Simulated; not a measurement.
Starting structure for H on the 1x1 (0001) surface of PdCoO2 (cut with top plane O), one in a 1x1 cell, started at the site 'top O'.

Host crystal: PdCoO2, a metal or without a clear band gap (PBE).

```
CELL_PARAMETERS angstrom
      2.86231     0.00000     0.00000
     -1.43115     2.47883     0.00000
      0.00000     0.00000    27.00000
ATOMIC_POSITIONS crystal
  O  0.00000 0.00000 0.35638
  Co 0.66667 0.33333 0.38912
  O  0.33333 0.66667 0.42569
  Pd 0.33333 0.66667 0.50000
  O  0.33333 0.66667 0.57431
  Co 0.00000 0.00000 0.61088
  O  0.66667 0.33333 0.64362
  H  0.66667 0.33333 0.67992
```

Computed with PBE (plane waves to 420 eV, PAW).

Slab: 8 atoms, 7.8 Å thick at the start under the adsorbate (thin: gaps and levels are the slab's own); k 12x12x1, smearing 0.1 eV, dipole-corrected; 3 atoms held, the rest relaxed; held to the start's symmetry, so lower structures may exist; no spin (magnetic order not tried), no spin-orbit, no U, no dispersion correction. Held atoms (counted from 1): 1, 2, 3.

Task: Which atoms move most when this structure relaxes, how far, and what energy is gained?

Result: the energy falls by 0.20 eV. At the end it is bonded to O. In PBE it is, or lies within 0.03 eV of, the lowest of the starts that converged. Moves over a fifth of the largest (Å, atoms counted from 1):

```json
[
 {"atom": "O7", "Δx": "0.00", "Δy": "0.00", "Δz": "0.17"},
 {"atom": "H8", "Δx": "0.00", "Δy": "0.00", "Δz": "0.17"}
]
```

Path of the relaxation:

```tsv
step	E − E_final (eV)	largest force component (eV/Å)
1	0.199	2.486
2	0.084	1.596
3	0.001	0.278
4	0.000	0.038
5	0.000	0.010
```
